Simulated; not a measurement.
The parent structure is AlN in the wurtzite structure (space group P6_3mc, No. 186; a = 3.130 Å, c = 5.018 Å). Axes: x lies along a and z along c of the hexagonal cell.

Structures relaxed with PBE (plane waves to 420 eV, PAW, no SOC).

Base:

Simulated powder pattern, Cu Kα1, λ = 1.54056 Å (kinematic, ideal powder, no thermal factors, no anomalous dispersion; the 8 strongest lines at most, above 2 %, up to 2θ = 90°):

```csv
2θ (°),I/Imax (%),hkl
33.02,100,(100)
35.76,62,(002)
37.68,94,(101)
49.46,34,(102)
58.96,61,(110)
65.52,55,(103)
70.91,43,(112)
72.12,15,(201)
```

After one change:

Simulated powder pattern, Cu Kα1, λ = 1.54056 Å (kinematic, ideal powder, no thermal factors, no anomalous dispersion; the 8 strongest lines at most, above 2 %, up to 2θ = 90°):

```json
[
 {"2θ (°)": "32.79", "I/Imax (%)": "100"},
 {"2θ (°)": "35.89", "I/Imax (%)": "61"},
 {"2θ (°)": "37.52", "I/Imax (%)": "92"},
 {"2θ (°)": "49.40", "I/Imax (%)": "34"},
 {"2θ (°)": "58.54", "I/Imax (%)": "62"},
 {"2θ (°)": "65.58", "I/Imax (%)": "53"},
 {"2θ (°)": "70.61", "I/Imax (%)": "43"},
 {"2θ (°)": "71.63", "I/Imax (%)": "15"}
]
```

### Question
What was done to the base?
A) biaxial strain +0.66 %, plane normal [001], relaxed out of plane
B) uniaxial strain ε_yy = +3.83 %
C) strain tensor (xx, yy, zz, yz, xz, xy) = (+0.92, −0.57, −0.47, −0.69, +1.22, −0.91) %
D) isotropic strain +1.80 %

### Answer
A, biaxial strain +0.66 %, plane normal [001], relaxed out of plane. Its volume per atom is 10.75 Å³ against 10.65 Å³, and its space group is P6_3mc (No. 186).

No phonon test of stability was made.

The program is a code for electronic structure.
